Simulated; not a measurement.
## Band gap of MgS (rocksalt, Fm-3m, No. 225) at several levels of theory

No measured value is used here.

| level (code) | value (eV) | cell (Å³/atom) |
|---|---|---|
| LDA | ? | 16.87 |
| PBE | 2.76 | 17.88 |
| PBE-D3(BJ) | 2.85 | 17.12 |
| r²SCAN | 3.46 | 17.61 |
| r²SCAN+rVV10 | 3.45 | 17.47 |

Some entries are withheld; supply them.


- LDA, value (eV): 2.65

Computed values are for a static lattice.  Each level is taken at its own relaxed cell. Cutoffs differ between the levels. The program's density-functional and Hartree–Fock values are scalar-relativistic unless marked +SOC, with PAW data made under PBE.

The runs started from a GeS-type cell, which relaxed to rocksalt. This eight-atom cell folds the X point onto Γ, so the gap looks direct in it; in the primitive cell it is indirect, from Γ to X.
